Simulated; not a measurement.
Migration barriers: Al vacancy in Al2Au (Fm-3m), neutral cell

Consider Al vacancy in Al2Au (Fm-3m), neutral cell. Method: PBE, PAW (plane waves to 420 eV).

Settings: 48 host sites, the relaxed PBE lattice, a 2×2×3 k-point mesh shifted by half a step, smearing 0.10 eV, spin-restricted, no image-charge correction. No zero-point or tunnelling terms. Spin-orbit coupling is left out. Forms of the defect that were not tried may lie lower.

Barriers: single points on a 3×3×5 k-point mesh shifted by half a step at the bands' geometries.

```tsv
Route	Start site over the lowest site run (eV)	Hop (Å)	Forward barrier (eV)	Backward barrier (eV)	Neighbours at the start	Neighbours at the saddle	Saddle order	Forward, on the band's own sampling (eV)
one Au neighbour of the other sublattice jumps into the vacancy and becomes an antisite	0.00	1.98	0.94	0.02	4 Al at 2.60, Al at 2.61, 2 Al at 2.63 Å	2 Al at 2.59, Al at 2.59, 2 Al at 3.21, Al at 3.28; Au at 3.12, 2 Au at 3.14 Å	not checked, on a symmetry element	0.94
one Al atom jumps into the vacancy from a nearby Al site	0.00	2.93	0.96	0.96	2 Al at 3.02, 2 Al at 3.03, Al at 3.08; 2 Au at 2.60, 2 Au at 2.66 Å	2 Au at 2.40 Å	not checked, on a symmetry element	0.94
```

Paths come from CI-NEB runs.  A band can be held on a symmetry element, so unchecked saddle points there may be too high.

The whole set of runs took about 2.5 core-hours (a rough figure).
